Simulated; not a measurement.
# A computed series for BaH2: response to strain and stress

Base system: BaH2 (space group P-3m1, No. 164; a = 4.0888 Å, c = 3.5016 Å). Axes: x lies along a and z along c of the hexagonal cell.

Atoms relax in every strained cell; under biaxial strain the out-of-plane vector relaxes, under stress the whole cell.

The values are results of Kohn–Sham DFT with the r2SCAN+rVV10 functional, run with PAW and 500 eV plane waves, no spin-orbit coupling, not measurements.

Notes on the quantities. electron mass: principal values.

```csv
case,electron mass,pressure,gap character,band gap,width of the top valence band
base,"0.30, 1.5, 1.5 mₑ",0.00 GPa,direct at Γ,1.15 eV,2.83 eV
"biaxial strain −2.23 %, plane normal [001]","0.30, 1.3, 1.3 mₑ",1.23 GPa,direct at Γ,0.94 eV,3.25 eV
"biaxial strain −1.78 %, plane normal [001]",(withheld),(withheld),direct at Γ,(withheld),(withheld)
"biaxial strain −1.49 %, plane normal [001]","0.30, 1.4, 1.4 mₑ",0.79 GPa,direct at Γ,1.01 eV,3.11 eV
"biaxial strain +0.50 %, plane normal [001]","0.30, 1.5, 1.5 mₑ",-0.26 GPa,direct at Γ,1.19 eV,2.74 eV
"biaxial strain +0.61 %, plane normal [001]","0.30, 1.5, 1.5 mₑ",-0.31 GPa,direct at Γ,1.20 eV,2.72 eV
"biaxial strain +2.96 %, plane normal [001]","0.30, 1.7, 1.7 mₑ",-1.30 GPa,direct at Γ,1.39 eV,2.33 eV
isotropic strain +4.11 %,"0.30, 1.8, 1.8 mₑ",-1.77 GPa,direct at Γ,1.43 eV,2.19 eV
1 GPa uniaxial compression along z,–,–,direct at Γ,1.06 eV,3.01 eV
```

**Question.** Some entries are withheld; estimate them.

**Answer.** 
- biaxial strain −1.78 %, plane normal [001], electron mass: 0.30, 1.3, 1.3 mₑ
- biaxial strain −1.78 %, plane normal [001], pressure: 0.96 GPa
- biaxial strain −1.78 %, plane normal [001], band gap: 0.98 eV
- biaxial strain −1.78 %, plane normal [001], width of the top valence band: 3.16 eV

Effective masses come from finite differences of ±0.01 Å⁻¹. One number stands for values within 4 % of each other. Relaxations keep the symmetry that start and load share; stability was not tested. The cell may lie outside the range where this phase exists. BaH2 in this structure type is a model phase that may not exist. Labels are those of the standard path for the cell's own space group.
